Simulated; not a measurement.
Functionals compared on a O vacancy (surface) in a 2x1 cell of the 1x1 (101) surface of tetragonal ZrO2 (a metastable polymorph) (cut with top plane O), in the program (plane waves, PAW). The structure was relaxed with PBE; the other rows are single points on it, each with its references at the same level. Cutoff 420 eV (500 eV for r2SCAN). The points keep PBE's geometry, so the relaxation of a polaron and the settling of charge on one site are left out. HSE06 used the coarser mesh 2x3x1.

Host crystal: tetragonal ZrO2, with a band gap (PBE, scalar-relativistic without spin-orbit coupling).

Model: 35-atom slab, 7.6 Å thick at the start (thin: gaps and levels are the slab's own), 3x3x1 mesh, Fermi-Dirac 0.01 eV, dipole correction, 6 atoms held, the rest relaxed; held to the start's symmetry, so lower structures may exist; spin-polarised, no spin-orbit, no U. The starting moment vanished. These notes are the PBE run's. r2SCAN: The program's check for a lower electronic state was not made. HSE06: The program's check for a lower electronic state was not made.

| functional | formation energy (eV) | magnetic moment of the cell (μB) |
|---|---|---|
| PBE | 5.69 | 0.00 |
| r2SCAN | 6.01 | 0.00 |
| HSE06 | … | 0.00 |

Question: Some entries are withheld; supply them.

Answer: 
- HSE06, formation energy (eV): 5.88

The program is a first-principles code.
